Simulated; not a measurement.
## Parameter sweep on LaNiSn2 (Cmcm, 8 atoms in the cell)

```yaml
crystal:
  lattice:
    - [2.26635, -9.14053, 0.00000]
    - [2.26635, 9.14053, 0.00000]
    - [0.00000, 0.00000, 4.55083]
  atoms:
    - { symbol: La, position: [0.89025, 0.10975, 0.75000] }
    - { symbol: La, position: [0.10975, 0.89025, 0.25000] }
    - { symbol: Ni, position: [0.68295, 0.31705, 0.75000] }
    - { symbol: Ni, position: [0.31705, 0.68295, 0.25000] }
    - { symbol: Sn, position: [0.54715, 0.45285, 0.75000] }
    - { symbol: Sn, position: [0.45285, 0.54715, 0.25000] }
    - { symbol: Sn, position: [0.25057, 0.74943, 0.75000] }
    - { symbol: Sn, position: [0.74943, 0.25057, 0.25000] }
```

Base run A: PBEsol, PAW files made with PBE, self-consistent single point.

Its settings: kpoints.mp_grid.grid = 5 5 5; hamiltonian.xc = pbesol; hamiltonian.pseudopotentials = {kind: paw} (the program's default PAW files); scf.occupations.method = fermi_dirac; scf.occupations.width = 0.0073 Ry.

The starting cell comes from a database of computed structures (which also holds hypothetical and non-ambient phases and stackings), without a prior relaxation at this level. Spin polarisation is off. The program's pressure includes its estimate of the finite-basis (Pulay) stress.

ΔF is the free energy per atom less that of run A. 

Runs:
- B: scf.algorithm: default → direct_min
- C: scf.eigensolver.kind: default (the program chose band_cg) → davidson
- D: basis.precision: default → f64
- E: scf.self_checks: default → high

```json
[
 {"run": "A", "ΔF (meV/atom)": "0.00", "pressure (GPa)": "-2.46", "largest force (eV/Å)": "0.067", "iterations": "11"},
 {"run": "B", "ΔF (meV/atom)": "0.00", "pressure (GPa)": "-2.46", "largest force (eV/Å)": "0.068", "iterations": "9"},
 {"run": "C", "ΔF (meV/atom)": "0.00", "pressure (GPa)": "-2.46", "largest force (eV/Å)": "0.067", "iterations": "12"},
 {"run": "D", "ΔF (meV/atom)": "0.00", "pressure (GPa)": "-2.46", "largest force (eV/Å)": "0.067", "iterations": "11"},
 {"run": "E", "ΔF (meV/atom)": "0.00", "pressure (GPa)": "-2.46", "largest force (eV/Å)": "0.067", "iterations": "11"}
]
```

Runs B, C, D, E ended on the same solution as A (within 1 meV/atom). The fewest iterations to that state were 9 (B); the most were 12.

Keys are those of the program.
